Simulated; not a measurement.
# Cohesive energy of MoS2 (R3m, No. 160; start mp-1434; the 3R polytype) at several levels of theory

No measured value is used here.

```json
[
 {"level (code)": "LDA", "value (eV/atom)": "…", "cell (Å³/atom)": "16.91"},
 {"level (code)": "PBE-D3(BJ)", "value (eV/atom)": "5.44", "cell (Å³/atom)": "17.21"},
 {"level (code)": "r²SCAN+rVV10", "value (eV/atom)": "5.04", "cell (Å³/atom)": "18.03"}
]
```

Some entries are withheld; supply them.


- LDA, value (eV/atom): 6.29

LDA, PBE-D3(BJ), r²SCAN+rVV10: the relaxation could not lower the start's symmetry, so the cell can be a saddle point above a distorted one. PBE-D3(BJ): the run has no spin polarisation, so it can have missed a magnetic state. Each level is taken at its own relaxed cell. Cutoffs differ between the levels. The program's density-functional and Hartree–Fock values are scalar-relativistic unless marked +SOC, with PAW data made under PBE.

The start mp-1434 is a Materials Project structure. 3R is a known polytype of MoS2, with the same trigonal prismatic layers as the commoner 2H but stacked differently.
